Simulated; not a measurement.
Consider WSe₂ in the 2H-MoS2 type structure (space group P6_3/mmc, No. 194; a = 3.231 Å, c = 12.411 Å).

Now apply this change: the layers are restacked (two layers a cell, parallel rather than antiparallel as in 2H, the second shifted in plane so that its W atoms lie over the Se atoms of the first, start P-6m2) and relaxed.

Levels (PAW): PBEsol-D3(BJ) (420 eV, spin-orbit coupling left out); r2SCAN (500 eV, no SOC); HSE06 (420 eV, without spin-orbit coupling); PBEsol+SOC (420 eV, with spin-orbit coupling).

One geometry, relaxed with PBEsol-D3(BJ), under each level:

Notes on the quantities. electron mass: principal values; hole mass: principal values.

The valence-band top lists the three highest levels at Γ (Kramers pairs under SOC), from the VBM.

```csv
level,band gap,valence-band top at Γ,electron mass,hole mass
PBEsol-D3(BJ),0.71 eV,"0.00, -0.79, -1.52 eV",–,–
r2SCAN,0.86 eV,–,–,–
HSE06,1.17 eV,–,–,–
PBEsol+SOC,0.55 eV,"0.00, -0.88, -1.41 eV","0.34, 0.38, 0.44 mₑ","0.58, 0.58, 1.3 mₑ"
```

Higher levels are single points at the geometry relaxed with the first level. HSE06 was sampled on its mesh, a few special points and the semilocal edge points, so its gap is an upper bound. Differences between runs with and without spin-orbit coupling are approximate. With W present, leaving out spin-orbit coupling can shift gaps and masses markedly. Effective masses come from finite differences of ±0.01 Å⁻¹. Each relaxation kept the symmetry of its starting cell; stability was not tested.
